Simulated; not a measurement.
Base system: Ta2O5 (space group Pmmm, No. 47).

```
CELL_PARAMETERS angstrom
      3.67000     0.00000     0.00000
      0.00000     3.85904     0.00000
      0.00000     0.00000     6.43338
ATOMIC_POSITIONS crystal
  O  0.00000 0.00000 0.32075
  O  0.00000 0.00000 0.67925
  O  0.50000 0.50000 0.50000
  Ta 0.50000 0.00000 0.50000
  O  0.50000 0.00000 0.00000
  Ta 0.00000 0.00000 0.00000
  O  0.00000 0.50000 0.00000
```

Cartesian axes are those of the cell as printed.

Calculations: PBEsol, PAW, 420 eV (without spin-orbit coupling).

Base values:

| Quantity | Result |
|---|---|
| Smallest direct gap | 0.53 eV |
| Band gap | 0.32 eV |

Perturbation: strain tensor (xx, yy, zz, yz, xz, xy) = (−0.01, −1.83, +0.53, +0.14, +0.15, +0.34) %; the atoms relax in the strained cell.

Problem. Predict the new smallest direct gap and band gap.

Solution. The smallest direct gap increases by 0.10 eV to 0.63 eV; the band gap rises by 0.06 eV, from 0.32 eV to 0.38 eV.

Spin-orbit coupling, missing from the scalar runs, can matter with Ta. This small, high-symmetry cell is an idealised model of Ta2O5, and its stability against distortions was not tested. Its gap is far smaller than that of real Ta2O5, a wide-gap insulator. The base started in Pccm and relaxed to Pmmm at this level.
